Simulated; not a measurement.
OH on the 1x1 (101) surface of tetragonal ZrO2 (a metastable polymorph) (cut with top plane O), one in a 2x1 cell, energies for each (46.4 Å²). Energies are against H2O(g) − ½ H2(g), without zero-point or thermal terms; each row is named by its start (#2, #3: further inequivalent places of a kind).

Host crystal: tetragonal ZrO2, with a band gap (PBE, scalar-relativistic without spin-orbit coupling).

Method: PBE (plane waves to 420 eV, PAW).

Set-up: 38 atoms, 7.6 Å thick at the start under the adsorbate (thin: gaps and levels are the slab's own); mesh 3x3x1; 0.01 eV smearing; dipole correction on; 16 atoms held, the rest relaxed; each run with such symmetry as its start has; spin-polarised, no spin-orbit, no U, no dispersion correction.

A negative adsorption energy means that the adsorbate is more stable on the surface than in its reference. Starts that drift may end in the same place. Heights count from the host atoms within 0.3 Å of the top one.

| starting site | E_ads (eV) | height (Å) | nearest host atom (Å) | bonded to | change of the vacuum step (eV) | lateral drift (Å) | moment (μB) |
|---|---|---|---|---|---|---|---|
| top O | 1.94 | 1.45 | Zr 2.14 | Zr | -0.11 | 1.7 | 1.0 |
| top O #2 | 1.57 | 1.18 | Zr 2.09 | Zr | -0.05 | 1.7 | 1.0 |
| top Zr | 1.94 | 1.44 | Zr 2.14 | Zr | -0.10 | 0.2 | 1.0 |
| over Zr at depth 1.0 Å (the adsorbate broke or entered a bond of the host) | 1.46 | 0.91 | Zr 2.06 | Zr | -0.07 | 0.5 | 1.0 |
| over O at depth 1.5 Å | 1.42 | 1.06 | Zr 2.08 | Zr | -0.12 | 1.6 | 1.0 |
| hollow beside Zr | 1.94 | 1.44 | Zr 2.13 | Zr | -0.12 | 0.8 | 1.0 |
| hollow O-O-O-Zr-Zr over O at depth 1.8 Å (the adsorbate broke or entered a bond of the host) | 1.46 | 0.90 | Zr 2.05 | Zr | -0.07 | 1.7 | 1.0 |
| bridge O-Zr (span 2.0 Å) (the adsorbate broke or entered a bond of the host) | 1.76 | 0.82 | Zr 2.09 | Zr | 0.05 | 0.2 | 1.0 |
| bridge O-O (span 4.1 Å) | 1.57 | 1.17 | Zr 2.09 | Zr | -0.08 | 0.8 | 1.0 |
